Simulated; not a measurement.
Surface energy of the (10-13) surface of hcp Y in its 1x1 cell, outermost plane spacing 0.27 Å in the ideal cut (one of several cuts of this face), worked from total energies, which count from the potentials' own zero.

The numbers are results of PBE (plane waves to 420 eV, PAW), not measurements.

Slab: 14 atoms, 10.0 Å thick at the start (thin: gaps and levels are the slab's own); k 10x4x1, smearing 0.1 eV, dipole-corrected; all atoms relaxed; held to the part of the start's symmetry that mesh and held atoms allow; no spin, no spin-orbit, no U.

| quantity | value |
|---|---|
| slab, Y14 | -53876.0179 eV |
| bulk cell, Y2, on the slab's in-plane mesh | -7697.3391 eV |
| area of one face | 40.487 Å² |

Problem. What surface energy follows, as the mean over the slab's two faces?

Solution. the slab holds N = 7 bulk cells, so E(slab) − N·E(bulk) = 5.356 eV. Divided by 2A = 80.97 Å² this is 66.1 meV/Å², and with 1 eV/Å² = 16.02 J/m², γ = 1.06 J/m².
